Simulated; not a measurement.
Data:

```
CsPbF3
1.0
    4.83298     0.00000     0.00000
    0.00000     4.83298     0.00000
    0.00000     0.00000     4.83298
Cs Pb F
1 1 3
Cartesian
  0.00000   0.00000   0.00000
  2.41649   2.41649   2.41649
  0.00000   2.41649   2.41649
  2.41649   2.41649   0.00000
  2.41649   0.00000   2.41649
```

No spin polarisation.

Method: DFT with r2SCAN, PAW potentials and a 500 eV plane-wave cutoff, scalar-relativistic without spin-orbit coupling. Settings: 7×7×7 k-points, 0.05 eV Fermi–Dirac smearing.

Problem. Predict the electron mass, space group, gap character and hole mass.

Solution. 
- Electron mass (degenerate bands, along [100]): 0.23, 0.77, 0.77 mₑ (at R)
- Space group: Pm-3m (No. 221)
- Gap character: direct at R
- Hole mass: 0.36 mₑ (at R)

Spin-orbit coupling, missing from the scalar runs, can matter with Pb. Effective masses come from finite differences of ±0.01 Å⁻¹. No phonon test of stability was made. The cell was made from CsPbBr3 by this change: Br → F; the result is a model cell. Many cubic perovskites are stable only at high temperature; tilts and polar distortions were not tested.
